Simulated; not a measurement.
The reference is Al in the fcc (Cu type) structure (space group Fm-3m, No. 225; a = 3.992 Å; relaxed with 0.1 eV smearing). Axes: x, y, z lie along the cube axes.

All numbers come from DFT with r2SCAN, PAW potentials and a 500 eV plane-wave cutoff, no spin-orbit coupling, earlier PAW set.

A first run, uniaxial strain ε_xx = +1.24 %, gives secant values C11 ≈ 130 GPa and C12 ≈ 69 GPa from its stress. A second run applies biaxial strain −1.92 %, plane normal [001], relaxed out of plane.

Q: What does linear elasticity predict for −ε⊥/ε∥ in the second run, and what does the run give?

A: Linear elasticity: 2 C12/C11 ≈ 1.1. The run gives 1.01; any difference comes from nonlinear terms at these strains and numerical noise.

No phonon test of stability was made.
